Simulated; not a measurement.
A structure of (CdSe)6/(MgSe)6 wurtzite (0001) superlattice on CdSe (MgSe held in this type, which need not be the stable form) off equilibrium:

```yaml
crystal:
  lattice:
    - [4.38280, 0.00000, 0.00000]
    - [-2.19140, 3.79562, 0.00000]
    - [0.00000, 0.00000, 41.49263]
  atoms:
    - { symbol: Cd, position: [0.33333, 0.66667, 0.00000] }
    - { symbol: Se, position: [0.33333, 0.66667, 0.06484] }
    - { symbol: Cd, position: [0.66667, 0.33333, 0.08622] }
    - { symbol: Se, position: [0.66667, 0.33333, 0.15106] }
    - { symbol: Cd, position: [0.33333, 0.66667, 0.17244] }
    - { symbol: Se, position: [0.33333, 0.66667, 0.23727] }
    - { symbol: Cd, position: [0.66667, 0.33333, 0.25866] }
    - { symbol: Se, position: [0.66667, 0.33333, 0.32349] }
    - { symbol: Cd, position: [0.33333, 0.66667, 0.34487] }
    - { symbol: Se, position: [0.33333, 0.66667, 0.40971] }
    - { symbol: Cd, position: [0.66667, 0.33333, 0.43109] }
    - { symbol: Se, position: [0.66667, 0.33333, 0.49593] }
    - { symbol: Mg, position: [0.33333, 0.66667, 0.51588] }
    - { symbol: Se, position: [0.33333, 0.66667, 0.57638] }
    - { symbol: Mg, position: [0.66667, 0.33333, 0.59633] }
    - { symbol: Se, position: [0.66667, 0.33333, 0.65683] }
    - { symbol: Mg, position: [0.33333, 0.66667, 0.67678] }
    - { symbol: Se, position: [0.33333, 0.66667, 0.73727] }
    - { symbol: Mg, position: [0.66667, 0.33333, 0.75722] }
    - { symbol: Se, position: [0.66667, 0.33333, 0.81772] }
    - { symbol: Mg, position: [0.33333, 0.66667, 0.83767] }
    - { symbol: Se, position: [0.33333, 0.66667, 0.89817] }
    - { symbol: Mg, position: [0.66667, 0.33333, 0.91812] }
    - { symbol: Se, position: [0.66667, 0.33333, 0.97862] }
```

All values below come from PBE (plane waves to 420 eV, PAW). Scalar-relativistic, without spin–orbit coupling. Its k-point mesh 6×6×1, Fermi–Dirac width 0.01 eV.

Question: What forces act on the atoms (eV/Å, in the order given), and what is the pressure?

Answer: 
```
atom     Fx     Fy      Fz
----  -----  -----  ------
Cd1   0.000  0.000   0.104
Se2   0.000  0.000  -0.078
Cd3   0.000  0.000   0.070
Se4   0.000  0.000  -0.071
Cd5   0.000  0.000   0.069
Se6   0.000  0.000  -0.068
Cd7   0.000  0.000   0.068
Se8   0.000  0.000  -0.067
Cd9   0.000  0.000   0.068
Se10  0.000  0.000  -0.078
Cd11  0.000  0.000   0.099
Se12  0.000  0.000   0.110
Mg13  0.000  0.000  -0.561
Se14  0.000  0.000   0.535
Mg15  0.000  0.000  -0.530
Se16  0.000  0.000   0.529
Mg17  0.000  0.000  -0.529
Se18  0.000  0.000   0.528
Mg19  0.000  0.000  -0.528
Se20  0.000  0.000   0.527
Mg21  0.000  0.000  -0.528
Se22  0.000  0.000   0.529
Mg23  0.000  0.000  -0.580
Se24  0.000  0.000   0.382
```

Pressure: -0.48 GPa.
